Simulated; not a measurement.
Si on the 1x1 (0001) surface of hcp Co, ferromagnetic, one in a 2x2 cell, energies for each (21.5 Å²). Energies are against bulk silicon, per atom (not a free Si atom), without zero-point or thermal terms; each row is named by its start.

These are PBE (plane waves to 420 eV, PAW) values and carry that method's errors.

Slab: 17 atoms, 6.0 Å thick at the start under the adsorbate (thin: gaps and levels are the slab's own); k 7x7x1, smearing 0.1 eV, dipole-corrected; 8 atoms held, the rest relaxed; each run with such symmetry as its start has; spin-polarised, no spin-orbit, no U, no dispersion correction.

A negative adsorption energy means that the adsorbate is more stable on the surface than in its reference. Starts that drift may end in the same place. Heights count from the host atoms within 0.3 Å of the top one.

```tsv
starting site	E_ads (eV)	height (Å)	nearest host atom (Å)	bonded to	Δ work function (eV)	lateral drift (Å)	moment (μB)
top Co	0.49	1.91	Co 2.08	Co	-0.13	0.0	25.7
hollow Co-Co-Co	-0.19	1.71	Co 2.26	3 Co	-0.14	0.0	25.5
hollow Co-Co-Co over Co at depth 2.0 Å	-0.24	1.68	Co 2.25	3 Co	-0.16	0.0	25.3
bridge Co-Co (span 2.5 Å)	-0.24	1.68	Co 2.25	3 Co	-0.16	0.7	25.3
```
